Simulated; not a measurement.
Results of RPBE (plane waves, PAW) for antifluorite Li2Se.

Settings: plane-wave cutoff 520 eV, 10×10×10 k mesh, Fermi–Dirac smearing 0.01 eV, scalar-relativistic PAW data made under PBE.

The cell has the measured lattice: a = b = c = 6.002 Å, α = β = γ = 90.00°.

### Question
Give the computed band gap and smallest direct gap on the k points sampled.

### Answer

* **band gap**: 3.13 eV (indirect)
* **smallest direct gap on the k points sampled**: 3.56 eV

Note: cell and atoms aren't relaxed at this level (pressure 1.5 GPa).

Spin–orbit coupling is not included.

Static lattice: no zero-point or thermal effects.
